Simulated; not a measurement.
Data:

```
CELL_PARAMETERS angstrom
      0.00000     2.12687     2.12687
      2.12687     0.00000     2.12687
      2.12687     2.12687     0.00000
ATOMIC_POSITIONS crystal
  O  0.00000 0.00000 0.00000
  Mg 0.50000 0.50000 0.50000
```

No spin polarisation.

Electron doping at 2.0×10^22 cm⁻³ (0.385 per cell), with a uniform compensating background at fixed cell and a 300 K Fermi–Dirac width.

Calculations: PBE (plane waves to 420 eV, PAW, no spin-orbit coupling). k-mesh 31×31×31 (Γ-centred); smearing 0.0259 eV (Fermi–Dirac).

Predict the Fermi level from band edge, gap character and gap between the host's bands.

The Fermi level relative to the doped band's edge (positive inside the band; to 0.05 eV) comes out as +3.45 eV and the gap character comes out as direct at Γ. The gap between the host's bands is 4.05 eV.

Charged cell with a jellium background: band edges are those of the host's band count, and energies are not comparable with the neutral cell. Relaxations keep the symmetry of their start, so a distortion to a lower symmetry or another phase is not found.

The program is a code for electronic structure.
